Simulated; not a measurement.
Start from CsSnI$_{3}$ in the cubic perovskite structure (space group Pm-3m, No. 221; a = 6.271 Å). Axes: x, y, z lie along the cube axes.

Level of theory: Kohn–Sham DFT with the PBE functional, run with PAW and 420 eV plane waves, scalar-relativistic without spin-orbit coupling.

For the base:

* **Band gap**: 0.45 eV
* **Volume per atom**: 49.33 Å³

Perturbation: biaxial strain −2.00 %, plane normal [111], relaxed out of plane (Cartesian); in-plane vectors clamped, the third vector and the atoms free.

Question: What does the calculation give for the band gap after the change?

Answer: The band gap decreases by 0.07 eV to 0.38 eV.

Question: How does this affect the volume per atom?

Answer: The volume per atom decreases by 0.56 Å³ (49.33 Å³ → 48.77 Å³).

Spin-orbit coupling, missing from the scalar runs, can matter with I. No phonon test of stability was made. Many cubic perovskites are stable only at high temperature; tilts and polar distortions were not tested.
